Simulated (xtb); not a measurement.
xtb 6.7.1, GFN1-xTB: COc1ccc2c(c1)sc1cc(-c3ccc4cc(-c5ccccc5)ccc4c3)ccc12, 51 atoms. The geometry is a generated start, not checked to be a minimum at this level.

```
Quantity                   Value
-----------------  -------------
run flags                 --grad
method                  GFN1-xTB
--acc                1 (default)
--etemp (K)        300 (default)
basis functions              170
valence electrons            148
```

One run each on 1 thread. Values of broydamp tried: 0.02, 0.05, 0.1, 0.2, 0.4 (default), 0.6, 0.8, 1.

Problem. How does the count of SCC iterations change with broydamp, and where is it least?

Solution. Fewest SCC iterations, within one of each other: 0.4 (default) with 10, 0.6 with 11. The count rises to 17 at 0.02. All converge to one solution.

```json
[
 {"broydamp": "0.02", "SCC iterations": "17", "end": "same solution"},
 {"broydamp": "0.05", "SCC iterations": "15", "end": "same solution"},
 {"broydamp": "0.1", "SCC iterations": "13", "end": "same solution"},
 {"broydamp": "0.2", "SCC iterations": "12", "end": "same solution"},
 {"broydamp": "0.4 (default)", "SCC iterations": "10", "end": "same solution"},
 {"broydamp": "0.6", "SCC iterations": "11", "end": "same solution"},
 {"broydamp": "0.8", "SCC iterations": "12", "end": "same solution"},
 {"broydamp": "1", "SCC iterations": "13", "end": "same solution"}
]
```
